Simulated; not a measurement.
The parent structure is MoS₂ in the 2H-MoS2 type structure (space group P6_3/mmc, No. 194; a = 3.173 Å, c = 12.437 Å; layered, stacked along the Cartesian z axis).

Level of theory: plane-wave PAW DFT at the r2SCAN+rVV10 level (unnamed code 500 eV), scalar-relativistic without spin-orbit coupling, earlier PAW set.

Before the change:

- Gap character: indirect, Γ → K–Γ (47 % along)
- Band gap: 1.01 eV

The change: the layers are restacked (two layers a cell, second turned by 180° and shifted by a/√3 one way, start P6_3/mmc; a/√3 is a third of the long diagonal of a hexagonal layer's cell, and shifts in brackets are in units of the in-plane vectors) and relaxed.

Starting cell:

```yaml
crystal:
  lattice:
    - [-1.58660, -2.74807, 0.00000]
    - [-1.58660, 2.74807, 0.00000]
    - [0.00000, 0.00000, -12.43700]
  atoms:
    - { symbol: S, position: [0.66667, 0.33333, 0.00000] }
    - { symbol: Mo, position: [0.33333, 0.66667, 0.87490] }
    - { symbol: S, position: [0.66667, 0.33333, 0.74981] }
    - { symbol: S, position: [0.66667, 0.33333, 0.50000] }
    - { symbol: Mo, position: [0.00000, 0.00000, 0.37490] }
    - { symbol: S, position: [0.66667, 0.33333, 0.24981] }
```

What happens to the gap character, band gap and energy relative to the base?

The gap character (in this cell's own zone, which can be folded) becomes indirect, Γ → H (base: indirect, Γ → K–Γ (47 % along)); the band gap increases by 0.32 eV, from 1.01 eV to 1.33 eV; the energy goes up by 24 meV/atom.

Stability against distortions was not tested.
